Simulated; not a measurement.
System: Ti₃GeC₂ (P6₃/mmc, No. 194; structure not from a measured cell). Method: r²SCAN (plane waves, PAW).

Settings: plane-wave cutoff 600 eV, 24×24×4 k mesh (along the axes of the cell as run), Fermi–Dirac smearing of 0.047 eV (width chosen automatically), no spin polarisation, scalar-relativistic PAW data made under PBE.

Computed at the level's own relaxed cell.

Elastic tensor (GPa, Voigt notation, ions relaxed):

```
  377.0    95.4    97.2     0.0     0.0     0.0
   95.4   377.0    97.2     0.0     0.0     0.0
   97.2    97.2   351.8     0.0     0.0     0.0
    0.0     0.0     0.0   144.1     0.0     0.0
    0.0     0.0     0.0     0.0   144.1     0.0
    0.0     0.0     0.0     0.0     0.0   140.8
```

Question: Work out the Voigt, Reuss and Hill averages of the bulk and shear moduli, Young's modulus and Poisson's ratio from the printed constants.

Answer: K_V = [C11 + C22 + C33 + 2(C12 + C13 + C23)]/9 = [1105.8 + 2 × 289.8]/9 = 187.3 GPa. G_V = [1105.8 − 289.8 + 3 × 429.0]/15 = 140.2 GPa. From the compliances S = C⁻¹, K_R = 187.1 and G_R = 140.0 GPa. Hill means: K = 187.2, G = 140.1 GPa. E = 9KG/(3K + G) = 336 GPa, ν = (3K − 2G)/(6K + 2G) = 0.20, K/G = 1.34.

Note: the relaxation could not lower the start's symmetry, so the cell can be a saddle point above a distorted one.

The program is a first-principles code.
